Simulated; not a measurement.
Here is the system:

```yaml
crystal:
  lattice:
    - [0.02624, 3.05080, 3.05080]
    - [3.05080, 0.02624, 3.05080]
    - [3.07704, 3.07704, 0.00000]
  atoms:
    - { symbol: Pb, position: [0.00000, 0.00000, 0.00000] }
    - { symbol: Se, position: [0.50000, 0.50000, 0.50000] }
```

No spin polarisation.

All numbers come from PBEsol/PAW, no spin-orbit coupling. Γ-centred 9×9×9 mesh, Fermi–Dirac width 0.05 eV.

Q: What is the computed band gap?

A: 0.09 eV.

Q: Estimate the gap character.

A: Indirect, S → R.

Q: Predict the pressure (mean of the normal stresses, compression positive).

A: 0.00 GPa.

With Pb present, leaving out spin-orbit coupling can change the band edges. The cells carry an imposed strain or load. No phonon test of stability was made. The cell was made from PbSe in the rock salt structure (space group Fm-3m, No. 225) by this change: tensor shear ε_xy = +0.86 %. The zero or small gap of PbSe can change with the level of theory.
